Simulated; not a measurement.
Worked energetics: Si(100)-2x1:H with two bare dimers

Periodic model of Si(100)-2x1:H with two bare dimers, 5 layers (cell 7.7 x 15.3 Å; k mesh 2x1x1). Level of theory: PBE-D3(BJ) (plane waves to 420 eV, PAW). The slab states were run without spin polarisation. Saddle heights at 0 K without zero-point terms (NEB or saddle search) between ends relaxed from single starting guesses; cell and mesh not converged. The saddle order is not shown.

Step: the adsorbed fragment of H2O loses a further H to the nearest free site, starting from the product of an earlier step (H2O dissociates at its O-H bond, O on Si and H on Si (intradimer)).

Total energies of the cell in eV (only differences have meaning):

| state | energy (eV) |
|---|---|
| start | -26353.429 |
| top of the barrier | -26351.829 |
| end | -26352.409 |

### Question
Work out the barrier, the reaction energy, the back barrier, the rate at 523 K and the temperature at which it reaches one per second, for an assumed prefactor of 1e13 per second.

### Answer
Barrier = -26351.829 - (-26353.429) = 1.60 eV. Reaction energy = -26352.409 - (-26353.429) = +1.02 eV. Back barrier = -26351.829 - (-26352.409) = 0.58 eV.
With an assumed prefactor of 1e13 per second, the rate at 523 K (kT = 0.0451 eV) is 1e13 x exp(-1.60 / 0.0451) = about 10^-2.4 per second, and it reaches one per second at T = 1.60 / (8.617e-5 x ln 1e13) = about 620 K. A hydrogen atom moves in this step, so zero-point energy and tunnelling, left out here, usually make it faster, above all at low temperature.
